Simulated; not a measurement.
**Effective masses and thermopower of BeTe under load (space group Imm2)**

Here is the system:

```
BeTe
1.0
    0.01427     2.81571     2.79150
    2.81571     0.01427     2.79150
    2.82998     2.82998     0.00000
Be Te
1 1
Direct
  0.99935   0.99935   0.00065
  0.75065   0.75065   0.74935
```

These are PBEsol with spin-orbit coupling, rigid bands (plane waves, PAW) values and carry that method's errors. Condition of this run: uniaxial stress along [110] of -1 GPa (compression positive) (the target of the relaxation). Geometry: cell and atoms relaxed with PBEsol, then loaded as said.

The band gap comes out as 1.48 eV and the electron conductivity mass (300 K, dilute) comes out as 0.28 (x), 0.28 (y), 0.90 (z) mₑ. The hole conductivity mass (300 K, dilute) comes out as 0.38 (x), 0.38 (y), 0.39 (z) mₑ and the effective density of states N_c (300 K) comes out as 9.3e18 cm⁻³. The effective density of states N_v (300 K) is 6.6e18 cm⁻³ and the density-of-states mass, electrons comes out as 0.52 mₑ. The density-of-states mass, holes is 0.41 mₑ, the Seebeck coefficient, n-type 1e19 cm⁻³, 300 K is -267 μV/K and the best n-type power factor at 300 K for τ = 10 fs (best axis; densities from 1e16 to 1e21 cm⁻³ tried, whether or not they can be reached) is 10.1 μW/(cm·K²) at 1e20 cm⁻³. The Seebeck coefficient, p-type 1e19 cm⁻³, 300 K is 227 μV/K and the best p-type power factor at 300 K for τ = 10 fs (best axis; densities from 1e16 to 1e21 cm⁻³ tried, whether or not they can be reached) comes out as 5.2 μW/(cm·K²) at 1e20 cm⁻³.

Here x, y and z are the cubic axes. Under load along [110] the in-plane principal axes are [110] and [1-10], so equal x and y values don't mean isotropy in the plane: holes are heavier along [110] than along [1-10], and electrons are lighter.

Rigid bands; masses and Seebeck coefficients take one relaxation time τ for all states and one kind of carrier; polarons and phonon drag are left out.
